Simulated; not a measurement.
Data:

```
CELL_PARAMETERS angstrom
     -1.93613     4.61990     3.02450
      1.93613    -4.61990     3.02450
      1.93613     4.61990    -3.02450
ATOMIC_POSITIONS crystal
  P  0.88924 0.64226 0.53150
  P  0.38924 0.85774 0.24697
  P  0.61076 0.14226 0.75303
  P  0.11076 0.35774 0.46850
  Si 0.75000 0.75000 0.00000
  Si 0.25000 0.25000 0.00000
```

No spin polarisation.

All numbers come from PBEsol, PAW, 420 eV (no spin-orbit coupling). k-mesh 10×10×10 (Γ-centred); smearing 0.05 eV (Fermi–Dirac).

Task: What electron mass does the calculation give?

Result: 0.13 mₑ along a, 0.79 mₑ along b, 0.29 mₑ along c (at Γ).

Task: What is the computed band gap?

Result: 0.28 eV.

Masses are band curvatures over ±0.01 Å⁻¹ around the edge. Stability against distortions was not tested. The cell was made from SiS2 by this change: S → P; the result is a hypothetical phase, not in the database extracts checked. SiP2 changed shape or symmetry markedly on relaxing and may have left the parent's structure type. No dispersion term is included in the PBEsol runs. A zero or small gap of SiP2 can be the functional's error rather than a property of the material.
